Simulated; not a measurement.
Bond-angle distributions (per cent of the angles at each element, bins of 10°) of a relaxed model of amorphous germanium selenide (Ge₃₆Se₇₂) at 4.43 g/cm³. Computed with PBE, scalar-relativistic without spin-orbit coupling, PAW (unnamed code default set, large-core Se) (plane waves to 420 eV).

The cell was made by melting and quenching with the CHGNet potential and then relaxed with DFT. The hot cell started wider than the set density and was brought back towards it in steps. It is the lowest in DFT energy of 8 quenches. It is a model cell: composition and starting density were chosen by hand, and all elements were melted together. No dispersion term was used. Its density started from a set value of 4.43 and ended at 4.43 g/cm³. The simulated quench (nominally 60 K/ps over its main leg) is rapid and tends to freeze in more defects than a deposited or slowly cooled glass has. A cell of this size samples the disorder only roughly. The volume was held where the preparation left it and the shape relaxed, at a PBE pressure of 1.2 GPa. Stress components on the final sampling reach 1.4 GPa. On a 2×2×2 Γ-centred mesh force components of up to 0.15 eV/Å stay, since the relaxation ran on the zone centre alone. Cycles of charging lowered its energy after that relaxation.

Neighbours within Ge-Ge 2.85 Å, Ge-Se 2.94 Å, Se-Se 2.76 Å count as bonded.

```csv
angle (°),at Ge,at Se
50-60,0,0
60-70,0,1
70-80,2,9
80-90,6,21
90-100,20,29
100-110,27,24
110-120,34,11
120-130,9,2
130-140,2,1
140-150,1,1
150-160,1,0
160-170,0,2
170-180,0,0
```

They go with these counts of neighbours within the cut-offs, cation contacts included: Ge mean 3.8, most often 4; Se mean 2.2, most often 2.
